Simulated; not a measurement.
Results of r²SCAN-D4 (plane waves, PAW) for chalcopyrite LiInTe2.

Run with plane-wave cutoff 560 eV, 8×8×8 k mesh, Fermi–Dirac smearing 0.01 eV, scalar-relativistic PAW data made under PBE.

Shape and atoms are relaxed at each volume.

Pressure at four volumes; x = ln(V/32.868 Å³). One pressure is withheld.

| V (Å³/atom) | x | P (GPa) |
|---|---|---|
| 31.553 | -0.0408 | 1.213 |
| 32.868 | 0.0000 | 0.001 |
| 33.526 | 0.0198 | -0.519 |
| 34.183 | 0.0392 | ? |

Question: Pass a parabola P(x) through the three rows shown, estimate the bulk modulus and its pressure derivative near zero pressure, and predict the withheld pressure.

Answer: Slopes between the rows: (0.001 − (1.213))/(0.0000 − (-0.0408)) = -29.71 and (-0.519 − (0.001))/(0.0198 − (0.0000)) = -26.26 GPa. Their difference over the span 0.0606 is c = 3.45/0.0606 = 56.9 GPa, so P(x) = 1.213 + (-29.71)(x − (-0.0408)) + 56.9 (x − (-0.0408))(x − (0.0000)). At the middle row B = −dP/dx = −[-29.71 + 56.9 × 0.0408] = 27.4 GPa, and B′ = dB/dP = 2c/B = 4.2. At x = 0.0392 the parabola gives -0.985 GPa; the run gives -0.973 GPa. The Birch–Murnaghan fit to the energies at all volumes has B0 = 27.1 GPa and B′ = 4.6.

Spin–orbit coupling is not included.
